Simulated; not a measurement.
Terminations of the (111)A surface of zinc-blende GaAs (Ga plane on top), measured from the surface '2x2 with 3 H on 4 top atoms'. Atoms come from or go to: Al: fcc Al, As: rhombohedral As, Ga: alpha gallium, H: ½ H2(g), N: ½ N2(g), O: ½ O2(g). ΔE is the energy of forming the row's surface from that one (negative: more stable at these reservoirs); the vacuum level's shift is aligned on the shared bottom. No zero-point or thermal terms. These are constructed structures in small cells; real faces may alloy, dewet or reconstruct in larger ones, and not all known structures of the face are among them. Slabs of about 14 Å, Fermi-Dirac smearing of 0.025 eV. Bottom of the slabs: H caps. Relaxed from the named starts with such symmetry as they have, on meshes of like density; energies extrapolated to zero smearing; spin only where a row says so; no spin-orbit coupling, no U. Brackets mark spin-polarised runs, whose order is one that fits the cell. Where a second, spin-polarised start was run, the lower counts. A dash marks a value that is undefined for that row (no clear gap, or no work function of a gapped slab) or was not read reliably on its mesh.

Level of theory: PBE (plane waves to 420 eV, PAW).

| surface | atoms added per 1x1 | ΔE per 1x1 (eV) | slab gap (eV) | shift of the vacuum level (eV) | work function (eV) |
|---|---|---|---|---|---|
| As trimer, 2x2 | +0.75 As, -0.75 H | -0.08 | 0.61 | 0.17 | – |
| H on every top atom [spin start, no net moment] | +0.25 H | 0.11 | – | 0.61 | 5.97 |
| 2x2 Ga vacancy | -0.25 Ga, -0.75 H | 0.20 | ? | -0.82 | – |
| 2x2 cell from a buckled start [spin, 0.6 μB a cell] | -0.75 H | 0.38 | – | -0.93 | – |
| 2x2 As adatom at T1 [spin, 2.0 μB a cell] | +0.25 As, -0.75 H | 0.61 | 0.62 | -0.20 | – |
| NH2 on every top atom [spin start, no net moment] | +1.25 H, +1 N | -0.84 | – | -0.11 | 5.20 |
| 2x2 Al adatom at H3 | +0.25 Al, -0.75 H | 0.49 | 0.26 | -0.87 | – |
| 2x2 As adatom at T4 (1 As–As bonds broke) | +0.25 As, -0.75 H | 0.31 | 0.28 | -0.23 | – |
| 2x2 O adatom at T4 (2 Ga–O bonds formed; 1 As–O bonds broke) [spin start, no net moment] | -0.75 H, +0.25 O | -0.08 | – | -0.23 | 4.18 |
| 2x2 O adatom at H3 [spin, 0.7 μB a cell] | -0.75 H, +0.25 O | ? | – | -0.55 | 4.22 |
| 2x2 Ga adatom at T4 | +0.25 Ga, -0.75 H | 0.37 | – | -0.57 | – |
| 2x2 Ga adatom at T1 [spin start, no net moment] | +0.25 Ga, -0.75 H | 0.52 | 0.46 | -0.81 | – |

### Question
Complete the blanks.

### Answer

- 2x2 Ga vacancy, slab gap (eV): 0.57
- 2x2 O adatom at H3 [spin, 0.7 μB a cell], ΔE per 1x1 (eV): 0.04
